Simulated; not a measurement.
Adsorption energy and surface dipole of H on the 1x1 (10-10) surface of wurtzite ZnO (cut with top plane O + Zn), one in a 2x1 cell, started at the site 'hollow O', worked from the runs' numbers; total energies count from the potentials' own zero.

Host crystal: wurtzite ZnO, with a band gap (PBE, scalar-relativistic without spin-orbit coupling).

These are PBE (plane waves to 420 eV, PAW) values and carry that method's errors.

Set-up: 33 atoms, 9.4 Å thick at the start under the adsorbate (thin: gaps and levels are the slab's own); mesh 3x4x1; 0.01 eV smearing; dipole correction on; 16 atoms held, the rest relaxed; no symmetry held; spin-polarised, no spin-orbit, no U, no dispersion correction. The starting moment vanished. At the end it is bonded to O. In PBE it is, or lies within 0.03 eV of, the lowest of the starts that converged.

```tsv
quantity	value
slab with the adsorbate	-62201.764 eV
clean slab, same cell and mesh	-62185.886 eV
reference, ½ H2(g)	-15.872 eV
area of the cell	34.72 Å²
change of the step from the bottom to the top vacuum level	-1.620 eV
```

Q: What is the adsorption energy against this reference?

A: E(slab + adsorbate) − E(slab) − E(reference) = -0.01 eV, so in this state the adsorbate is about as stable as in the reference, at a coverage of 2.88 a nm². The sign isn't settled: H brings an odd electron, which partly fills a band that the 3x4x1 mesh samples only coarsely.

Q: What dipole does adsorption add to the slab along the outward normal (Helmholtz relation, ε₀ = 0.005526 e/(V·Å))?

A: p = −ε₀·A·ΔV = 0.311 e·Å = 1.49 D; its positive end points to the vacuum, which lowers the vacuum level.
